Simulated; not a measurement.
A zone-centre phonon calculation of MgI2 (P-3m1, 3 atoms in the cell) with the program.

Computed with PBE (plane waves, PAW).

```
MgI2
1.0
    2.08537    -3.61198     0.00000
    2.08537     3.61198     0.00000
    0.00000     0.00000     6.89430
Mg I
1 2
Cartesian
  0.00000   0.00000   0.00000
  2.08537   1.20399   1.66842
  2.08537  -1.20399   5.22588
```

Reference input (self-consistent single point, DFT, PBE, plane waves, default PAW files): basis.ecutwfc = 420 eV; kpoints.mp_grid.grid = 7 7 4; hamiltonian.xc = pbe; hamiltonian.pseudopotentials = {kind: paw} (the program's default PAW files); scf.occupations.method = fermi_dirac; scf.occupations.width = 0.01 eV. This run's input differs from it in these lines:

Input:
```diff
@@ -11,3 +11,3 @@
 basis:
-  ecutwfc: 420.0
+  ecutwfc: 210.0
 kpoints:
@@ -21,8 +21,7 @@
   occupations:
-    method: fermi_dirac
-    width: 0.01
-output:
-  forces: true
-  eigenvalues: true
-  stress: true
+    method: fixed
+phonons:
+  method: dfpt
+  dielectric: true
+  rigid_motions: translations
```

Output, abridged:

```
SCF iter   1: F=—  HF=-16940.474773 eV  |F-HF|=—  |Δ(HF+E_count)|=         —  Δρ=2.63e-2  dr2=3.20e-1  ethr=1.77e-3  ⟨swp⟩=5.1  Hψ=6092  notcnv=0  defer=168
all-band conjugate gradients solve this SCF's bands
preconditioner: auto → Resta (q_TF=auto, 2.364 Å⁻¹)
SCF iter   2: F=—  HF=-16940.055437 eV  |F-HF|=—  |Δ(HF+E_count)|=   4.19e-1  Δρ=9.73e-3  dr2=3.14e-2  ethr=7.26e-4  ⟨swp⟩=2.0  Hψ=3485  notcnv=0  defer=175
   [... lines left out ...]
SCF iter   7: F=—  HF=-16940.023597 eV  |F-HF|=—  |Δ(HF+E_count)|=   1.64e-7  Δρ=2.64e-6  dr2=1.28e-8  ethr=4.26e-10  ⟨swp⟩=2.0  Hψ=2040  notcnv=0  defer=115
SCF iter   8: F=—  HF=-16940.023597 eV  |F-HF|=—  |Δ(HF+E_count)|=   2.03e-8  Δρ=8.58e-7  dr2=8.62e-10  ethr=2.91e-11  ⟨swp⟩=2.0  Hψ=2880  notcnv=0  defer=115
SCF iter   9: F=—  HF=-16940.023597 eV  |F-HF|=—  |Δ(HF+E_count)|=   2.55e-9  Δρ=2.27e-7  dr2=1.09e-10  ethr=1.00e-12  ⟨swp⟩=13.2  Hψ=9956  notcnv=0
SCF iter  10: F=-16940.023597 eV  HF=-16940.023597 eV  |F-HF|=3.64e-12  |Δ(HF+E_count)|=  2.58e-10  Δρ=5.29e-8  dr2=3.97e-12  ethr=1.00e-12  ⟨swp⟩=6.2  Hψ=6592  notcnv=0
SCF 1 converged in 10 iterations: F = -16940.023597 eV  dr2 = 3.97e-12
DFPT response loops at Γ: preconditioner auto → Resta (q_TF=auto, 2.364 Å⁻¹)  ε∞=4.1 (no band partly filled) …
── the response to a field inside a basis, on 8×8×4 k-points: an SCF that follows is theirs, and a resumed run solves both again ──
Crystal: 3 atoms, lattice volume = 103.860 Å³
Bands: 23, of which v1, the nominal top of the filled ones, is band 22 counted from 1 (21 counted from 0)
k-points: 72 of 256 (irreducible under 4 space group operations)
Initial density: handed on by an earlier stage of this run
Initial wavefunctions: pseudopotential atomic-orbital guess (no wavefunctions were taken with the density)
   [... lines left out ...]
Free energy (F): -16940.023597 eV
Fermi energy:    4.745429 eV
   [... lines left out ...]
         99.06      1             0.0000
        224.55      1             6.5820
        284.46      1             6.5820
        293.13      1             2.5743
  optical modes at Γ + LO–TO along q̂ = [0.0000, 0.0000, 1.0000]:
      ω (cm⁻¹)  modes    IR ((D/Å)²/amu)
         60.05      2             0.0000
         99.06      1             0.0000
        224.55      2            13.1640
        315.48      1             2.5743
```

The run's two self-consistent calculations took 17 iterations together, 10 of them in the first.

Summary of the result:
Free energy E − TS (on the zero of these files): -16940.0236 eV
Top of the valence band (on the code's own zero): 4.75 eV
Gap on the k-point mesh: 3.55 eV
Zone-centre frequencies (cm⁻¹; negative means imaginary): 0, 0, 0, 60, 60, 99, 225, 225, 293
ε∞ at this k-point mesh, which may be far from converged in small-gap cells (xx, yy, zz): 4.43, 4.43, 3.89
Born charges at this mesh (mean of the diagonal, e): Mg 2.20, I -1.10, I -1.10

The starting cell has typed, rounded lattice constants, without a prior relaxation at this level. Its lattice was rescaled by up to half a per cent. Spin-orbit coupling is off. The cutoff lies below the one recommended for these files. The frequencies listed for the zone centre hold no LO-TO term.

Cost on one core of a shared machine: roughly 9 min.
